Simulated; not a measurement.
Take SnO2 in the rutile structure (space group P4_2/mnm, No. 136) as the base.

```xyz
6
Lattice="4.8276 0.0000 0.0000 0.0000 4.8276 0.0000 0.0000 0.0000 3.2381" Properties=species:S:1:pos:R:3 pbc="T T T"
Sn     0.0000     0.0000     0.0000
Sn     2.4138     2.4138     1.6191
O      1.4800     1.4800     0.0000
O      3.8938     0.9337     1.6191
O      0.9337     3.8938     1.6191
O      3.3475     3.3475     0.0000
```

Cartesian axes are those of the cell as printed.

Calculations: PBE (PAW, scalar-relativistic without spin-orbit coupling).

Strains are applied to the cell and any free atomic positions relax.

One change was made to it. Results:

| quantity | base | after |
|---|---|---|
| shortest interatomic distance | 2.089 Å | 2.075 Å |
| energy relative to the base (free energy F) | 0 meV/atom | +3.7 meV/atom |

Problem. Which of these changes matches the shifts?
A) tensor shear ε_xz = +1.67 %
B) tensor shear ε_xz = +1.33 %
C) tensor shear ε_xz = +2.00 %
D) tensor shear ε_xz = +1.00 %

Solution. A, tensor shear ε_xz = +1.67 %. For comparison, the energy relative to the base in the other runs: tensor shear ε_xz = +1.33 % gives +2.4 meV/atom; tensor shear ε_xz = +1.00 % gives +1.3 meV/atom; tensor shear ε_xz = +2.00 % gives +5.3 meV/atom.

Whether these cells are dynamically stable was not tested.
